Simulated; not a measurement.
## Al on the 1x1 (110) surface of bcc W, one in a 2x1 cell, started at the site 'bridge W-W (span 3.2 Å)'

Method: PBE (plane waves to 420 eV, PAW).

Model: 9-atom slab, 6.6 Å thick at the start under the adsorbate (thin: gaps and levels are the slab's own), 6x12x1 mesh, Fermi-Dirac 0.1 eV, dipole correction, 4 atoms held, the rest relaxed; symmetry of the start imposed; no spin, no spin-orbit, no U, no dispersion correction. At the end it is bonded to 4 W. In PBE it is, or lies within 0.03 eV of, the lowest of the starts that converged.

* **adsorption energy against an atom of fcc Al**: -0.79 eV
* **work function of the top face**: 4.32 eV
* **change of the work function**: -0.49 eV
* **change of the step from the bottom to the top vacuum level, against the clean slab**: -0.48 eV
* **energy released by relaxation**: 0.34 eV
* **height of the binding atom over the mean of the host atoms within 0.3 Å of the top one**: 2.062 Å
* **nearest host atoms of the binding atom**: W at 2.65 Å, W at 2.65 Å (the other two of the four bonded W are somewhat farther off)
* **largest move of a host atom**: 0.09 Å
* **cost**: roughly 4 core-minutes

A negative adsorption energy means that the adsorbate is more stable on the surface than in its reference.
